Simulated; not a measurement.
System: CsCl-type RbAu. Method: PBEsol (PAW).

Settings: plane-wave cutoff 500 eV, 14×14×14 k mesh, Fermi–Dirac smearing 0.1 eV, scalar-relativistic PAW data made under PBE.

Computed at the level's own relaxed cell.

Predict the equilibrium volume per atom and equilibrium lattice constant a.


equilibrium volume per atom: 32.55 Å³/atom
equilibrium lattice constant a: 4.023 Å

The run finds no gap.

Note: the volume lies 5 % below that of the published cell.

Spin–orbit coupling is not included; it can shift volumes and moduli of such heavy elements.

Static lattice: no zero-point or thermal effects.

It cost about 60 core-seconds (a rough figure) of CPU time.

The program is a code for electronic structure.
